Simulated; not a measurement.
# PbTiO$_{3}$ (space group P4mm, No. 99)

```xyz
5
Lattice="3.8589 0.0000 0.0000 0.0000 3.8589 0.0000 0.0000 0.0000 4.2691" Properties=species:S:1:pos:R:3 pbc="T T T"
Ti     1.9294     1.9294     1.9907
Pb     0.0000     0.0000     0.0284
O      1.9294     1.9294     3.7517
O      1.9294     0.0000     1.6100
O      0.0000     1.9294     1.6100
```

All numbers come from PBEsol/PAW, scalar-relativistic without spin-orbit coupling, earlier PAW set. k-mesh 9×9×8 (Γ-centred); smearing 0.05 eV (Fermi–Dirac).

The volume per atom is 12.71 Å³ and the density comes out as 7.92 g/cm³. The band gap is 1.71 eV, indirect, X → Z and the total energy is -3183.566 eV/atom (σ→0; compares only within this code and set-up).

Spin-orbit coupling, missing from the scalar runs, can matter with Pb. Whether these cells are dynamically stable was not tested. The final runs are not spin-polarised.
